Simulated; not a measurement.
**Migration barriers: interstitial Al in monoclinic ZrO2, charge state +3**

Defect migration in monoclinic ZrO2: interstitial Al, charge state +3. Method: PBE, PAW (plane waves to 420 eV).

96-site cell at the relaxed PBE lattice, the Γ point alone, smearing 0.01 eV, spin-restricted, no finite-size correction. No zero-point or tunnelling terms. The charge state is imposed; whether it is stable for some Fermi level was not computed. Sites that were not tried may lie lower.

Barriers: single points on a 2×2×2 k-point mesh shifted by half a step at the bands' geometries.

```json
[
 {"Route": "a concerted move, in which Al travels most (a rearrangement that moves the defect's centre by under 1 Å)", "Start site over the lowest site run (eV)": "0.00", "Hop (Å)": "0.78", "Forward barrier (eV)": "0.26", "Backward barrier (eV)": "0.26", "Neighbours at the start": "O at 1.80, O at 1.84, 3 O at 1.89 Å", "Neighbours at the saddle": "2 O at 1.81, 2 O at 1.83 Å", "Saddle order": "not checked, on a symmetry element", "Forward, on the band's own sampling (eV)": "0.26"}
]
```

The 0.26 eV hop links two equivalent sites back and forth; alone it does not carry Al through the crystal. Paths come from nudged elastic bands with a climbing image.  A band can be held on a symmetry element, so unchecked saddle points there may be too high. A further band (a concerted move, in which Al travels most, 3.44 Å) gave 1.68 eV forward on its own sampling, 2.21 eV above the lowest site run, but the program raised a doubt about an end point of the band, so it is not taken as a result. 1 more band(s) gave no usable saddle point.

The whole set of runs took roughly 5 core-hours.
